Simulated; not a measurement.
Response to strain in Na2Te

Base system: Na2Te in the anti-fluorite structure (space group Fm-3m, No. 225).

```yaml
crystal:
  lattice:
    - [0.00000, 3.62302, 3.62302]
    - [3.62302, 0.00000, 3.62302]
    - [3.62302, 3.62302, 0.00000]
  atoms:
    - { symbol: Na, position: [0.25000, 0.25000, 0.25000] }
    - { symbol: Na, position: [0.75000, 0.75000, 0.75000] }
    - { symbol: Te, position: [0.00000, 0.00000, 0.00000] }
```

Cartesian axes are those of the cell as printed.

Strains are applied to the cell and any free atomic positions relax; under biaxial strain the out-of-plane vector relaxes too.

Calculations: DFT with PBEsol, PAW potentials and a 420 eV plane-wave cutoff, without spin-orbit coupling.

Notes on the quantities. in-plane stress: mean in-plane stress (compression positive).

```json
[
 {"variant": "base", "in-plane stress": "–", "electron mass": "0.21 mₑ (at Γ)", "ratio −ε⊥/ε∥": "–"},
 {"variant": "biaxial strain −2.08 %, plane normal [111], relaxed out of plane", "in-plane stress": "+0.9 GPa", "electron mass": "0.20 mₑ out of plane, 0.21 mₑ in plane (at Γ)", "ratio −ε⊥/ε∥": "0.70"},
 {"variant": "biaxial strain −1.67 %, plane normal [111], relaxed out of plane", "in-plane stress": "+0.7 GPa", "electron mass": "–", "ratio −ε⊥/ε∥": "0.70"},
 {"variant": "biaxial strain −0.83 %, plane normal [111], relaxed out of plane", "in-plane stress": "+0.3 GPa", "electron mass": "0.21 mₑ (at Γ)", "ratio −ε⊥/ε∥": "0.70"},
 {"variant": "biaxial strain −0.42 %, plane normal [111], relaxed out of plane", "in-plane stress": "+0.2 GPa", "electron mass": "0.21 mₑ (at Γ)", "ratio −ε⊥/ε∥": "–"},
 {"variant": "biaxial strain +0.42 %, plane normal [111], relaxed out of plane", "in-plane stress": "-0.2 GPa", "electron mass": "0.21 mₑ (at Γ)", "ratio −ε⊥/ε∥": "–"},
 {"variant": "biaxial strain +0.83 %, plane normal [111], relaxed out of plane", "in-plane stress": "-0.3 GPa", "electron mass": "0.21 mₑ (at Γ)", "ratio −ε⊥/ε∥": "0.63"},
 {"variant": "biaxial strain +1.25 %, plane normal [111], relaxed out of plane", "in-plane stress": "-0.5 GPa", "electron mass": "0.21 mₑ (at Γ)", "ratio −ε⊥/ε∥": "0.64"},
 {"variant": "biaxial strain +1.67 %, plane normal [111], relaxed out of plane", "in-plane stress": "-0.6 GPa", "electron mass": "0.21 mₑ (at Γ)", "ratio −ε⊥/ε∥": "0.65"},
 {"variant": "biaxial strain +2.50 %, plane normal [111], relaxed out of plane", "in-plane stress": "-0.9 GPa", "electron mass": "–", "ratio −ε⊥/ε∥": "0.64"}
]
```

Spin-orbit coupling, missing from the scalar runs, can matter with Te. The levels and masses belong to the bands next to the band gap. Effective masses come from finite differences of ±0.01 Å⁻¹. No phonon test of stability was made.
